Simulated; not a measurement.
# PbTiO3, response to strain

Start from PbTiO$_{3}$ in the cubic perovskite structure (space group Pm-3m, No. 221).

```
PbTiO3
1.0
    3.96654     0.00000     0.00000
    0.00000     3.96654     0.00000
    0.00000     0.00000     3.96654
Pb Ti O
1 1 3
Direct
  0.00000   0.00000   0.00000
  0.50000   0.50000   0.50000
  0.00000   0.50000   0.50000
  0.50000   0.50000   0.00000
  0.50000   0.00000   0.50000
```

Strains are applied to the cell and any free atomic positions relax.

All numbers come from plane-wave PAW DFT at the PBE level (unnamed code 420 eV), no spin-orbit coupling, earlier PAW set.

Notes on the quantities. energy relative to the base: free energy F.

| isotropic strain (%) | energy relative to the base (meV/atom) |
|---|---|
| -1.05 | 6.9 |
| -0.68 | 2.9 |
| 0 | 0.0 |
| 0.43 | ? |
| 1.2 | 8.4 |

Question: Fit ΔE = Aε² + Bε³ (ε in %) to the rows shown and predict the withheld row.

Answer: Least squares on the printed values gives A = 6.07 and B = -0.19 meV/atom (largest residual 0.0 meV/atom); this predicts 1.1 meV/atom, and the run gives 1.1 meV/atom, in agreement.

Stability against distortions was not tested. All final runs are without spin polarisation. Many cubic perovskites are stable only at high temperature; tilts and polar distortions were not tested. This is not the structure that PbTiO3 has at room temperature and ambient pressure.
